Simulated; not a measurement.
Take MoS2 in the 3R-MoS2 type structure (space group R3m, No. 160; layered, stacked along the Cartesian z axis) as the base.

```yaml
crystal:
  lattice:
    - [1.58770, 0.91666, 6.19535]
    - [-1.58770, 0.91666, 6.19535]
    - [0.00000, -1.83332, 6.19535]
  atoms:
    - { symbol: Mo, position: [0.00000, 0.00000, 0.00000] }
    - { symbol: S, position: [0.75029, 0.75029, 0.75029] }
    - { symbol: S, position: [0.58300, 0.58300, 0.58300] }
```

Calculations: Kohn–Sham DFT with the r2SCAN+rVV10 functional, run with PAW and 500 eV plane waves, without spin-orbit coupling, earlier PAW set.

Before the change:

Hole mass: 0.85 mₑ along k, 0.69 mₑ across (at T)
Gap character: indirect, T → k = (0.167, -1/2, -0.167) in the run's primitive reciprocal basis
Band gap: 1.02 eV

One thing is altered: a negative pressure, −1 GPa.

Question: What happens to the hole mass?

Answer: The hole mass changes from 0.85 mₑ along k, 0.69 mₑ across (at T) to 0.81 mₑ (at T).

Question: What happens to the gap character?

Answer: The gap character is still indirect, T → k = (0.167, -1/2, -0.167) in the run's primitive reciprocal basis.

Question: Predict the new band gap.

Answer: The band gap increases by 0.072 eV to 1.10 eV.

Load acts through the strain it causes; cell and atoms are relaxed under it. Masses are band curvatures over ±0.01 Å⁻¹ around the edge. Along k means along the line from Γ to the band edge. Stability against distortions was not tested.
